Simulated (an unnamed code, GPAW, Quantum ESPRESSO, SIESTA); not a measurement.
One structure in several programs: ZnF2 (P4_2/mnm, 6 atoms in the cell)

Self-consistent single point, at a second geometry (lattice scaled by 0.98). First geometry:

```
CELL_PARAMETERS angstrom
      4.70000     0.00000     0.00000
      0.00000     4.70000     0.00000
      0.00000     0.00000     3.13000
ATOMIC_POSITIONS crystal
  Zn 0.00000 0.00000 0.00000
  Zn 0.50000 0.50000 0.50000
  F  0.30300 0.30300 0.00000
  F  0.80300 0.19700 0.50000
  F  0.19700 0.80300 0.50000
  F  0.69700 0.69700 0.00000
```

Shared settings, as the unnamed code writes them: kpoints.mp_grid.grid = 5 5 7; scf.occupations.method = fermi_dirac; scf.occupations.width = 0.01 eV. Potentials and cutoffs stand in the table.

```csv
code,model,ΔF from the first geometry (meV/atom),pressure (GPa),largest force (eV/Å),gap on the mesh (eV),cutoff
Quantum ESPRESSO,"PBE, PseudoDojo standard norm-conserving (PBE) pseudopotentials",41.9,14.60,0.109,3.852,85 Ry
unnamed code,"PBE, default PAW files",45.2,14.57,0.120,3.691,420 eV
GPAW,"PBE, GPAW PAW datasets PBE (gpaw-data 1.0.1)",46.0,–,0.118,3.630,950 eV
SIESTA,"GGA PBE, numerical atomic orbitals DZP, PseudoDojo PBE standard norm-conserving potentials (rewritten from UPF to PSML)",38.7,13.81,0.106,4.470,grid 300 Ry
```

For the unnamed code (by 0.9 GPa) the energy change implies a higher mean pressure, against the two pressures, than for the other programs: a sign of finite-basis (Pulay) stress.

A dash marks a value that a program does not give, or that is left out as unsure.

Gaps are read on the mesh.

The spread over the programs that give each value: ΔF from the first geometry within 7.3 meV/atom; pressure within 0.79 GPa; largest force within 0.014 eV/Å; gap on the mesh within 0.840 eV.

SIESTA uses small atom-centred bases, whose incompleteness enters pressures, forces and empty levels differently from a plane-wave cutoff. The unnamed code's pressure is given at a fixed set of plane waves, as the other plane-wave codes print theirs; with its correction for the finite basis it is 15.48 GPa (the shift of 0.91 GPa shows how far the cutoff is from converged). The pressure of GPAW is left out: its cutoff lies under the one at which its stress was checked. In the gap, Quantum ESPRESSO (by 0.161) and SIESTA (by 0.779) lie more than 0.12 eV from the median of the plane-wave programs.

The starting cell has typed, rounded lattice constants, without a prior relaxation at this level. For this run, on top of that: lattice scaled by 0.98.

Left out of this page: CP2K (unsound by tests on forces, stress, charge or solver warnings); FLEUR (with a known weakness of the program).

Keys are those of the unnamed code.
